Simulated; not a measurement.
## FeCo under a change: ↑↑↑↓ start, q = (0, 0, 1/2), 4 atoms

Base system: FeCo in the CsCl type structure (space group Pm-3m, No. 221; a = 2.8451 Å; ferromagnetic).

The change: the moments start antiparallel in the pattern ↑↑↑↓ in a 4-atom cell (cell doubled with q = (0, 0, 1/2) in the reciprocal basis of the base), and the cell is relaxed again.

Calculations: Kohn–Sham DFT with the PBE functional, run with PAW and 420 eV plane waves, without spin-orbit coupling. Γ-centred 16×16×16 mesh, Fermi–Dirac width 0.05 eV.

```tsv
quantity	base	changed	shift
volume per atom	11.51 Å³	11.51 Å³	0.00 Å³
lattice parameter a	2.845 Å	2.845 Å	0.000 Å
shortest interatomic distance	2.464 Å	2.464 Å	0.000 Å
energy relative to the base (σ→0)	0.00 eV/atom	0.00 eV/atom	0.00 eV/atom
band gap	zero	zero	–
magnetic state	ferromagnetic	ferromagnetic	–
largest site moment	2.81 μB	2.81 μB	0.00 μB
```

Final structure:

```
FeCo
1.0
    2.84510     0.00000     0.00000
    0.00000     2.84510     0.00000
    0.00000     0.00000     2.84510
Fe Co
1 1
Direct
  0.00000   0.00000   0.00000
  0.50000   0.50000   0.50000
```

Other magnetic orders, which the real material may have, were not ruled out. Whether these cells are dynamically stable was not tested. The ↑↑↑↓ order was not kept: the reversed Co moment turned parallel, and the run ended in the base's ferromagnetic state, given above in its 2-atom cell. The zero shifts therefore compare that state with itself and say nothing about the energy of the ↑↑↑↓ order, which may still exist as another magnetic solution.
